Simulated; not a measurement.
# A computed series for CdO: point defects

Consider a 16-atom supercell of CdO in the rock salt structure (space group Fm-3m, No. 225; a = 4.7061 Å) at its relaxed geometry.

One neutral defect a cell, atoms relaxed at fixed cell.

Calculations: r2SCAN, no SOC.

| case | largest displacement of a host atom from its site in the perfect cell | pressure |
|---|---|---|
| perfect supercell | – | 0.0 GPa |
| In on a Cd site, symmetric start | 0.10 Å | 1.7 GPa |
| Cd vacancy | (withheld) | -2.5 GPa |
| O vacancy | 0.04 Å | -0.56 GPa |
| O on a Cd site (antisite), symmetric start | 0.17 Å | -2.7 GPa |
| Li interstitial (started 1.84 Å from the nearest host atom) | 0.23 Å | (withheld) |

### Question
Some entries are withheld; estimate them.

### Answer

- Cd vacancy, largest displacement of a host atom from its site in the perfect cell: 0.15 Å
- Li interstitial (started 1.84 Å from the nearest host atom), pressure: 7.9 GPa

The cell is small, so the values are those of an ordered compound at a high defect concentration; dilute-limit values will differ. A case with no gap was solved on a k-mesh chosen for an insulator, which is coarse for it. Defects with a symmetric start kept the site's symmetry and may sit on a saddle; the others started slightly shaken. The final runs are not spin-polarised.
